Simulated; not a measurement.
MoSe2 (P6_3/mmc), PBEsol+D3BJ with spin-orbit coupling, rigid bands: N_c = 4.94e19 cm⁻³ at 300 K and an electron conductivity mass of 0.422 mₑ along z (a = (3.23, 0.00, 0.00) Å; b = (-1.61, 2.80, 0.00) Å; c = (0.00, 0.00, 12.35) Å).

Task: For 1e17 electrons per cm³ at 300 K, place the Fermi level, estimate the Seebeck coefficient of a parabolic band with constant τ, and give mobility and conductivity for τ = 5 fs.

Result: The level lies k_BT ln(N_c/n) = 0.160 eV below the conduction-band minimum. S ≈ −(k_B/e)[ln(N_c/n) + 5/2] = -750 μV/K, against -747 μV/K from the full bands (mean over directions). μ = eτ/m = 20.8 cm²/(V·s) and σ = neμ = 0.334 S/cm. τ is assumed, not computed.

Band transport and this doping are assumed; polarons and phonon drag are left out. Geometry: cell and atoms relaxed with PBEsol+D3(BJ).

PBEsol with a dispersion correction tends to overbind, so the cell can be several per cent short, in bad cases over ten, which usually narrows a gap: MoSe2 (P6_3/mmc).
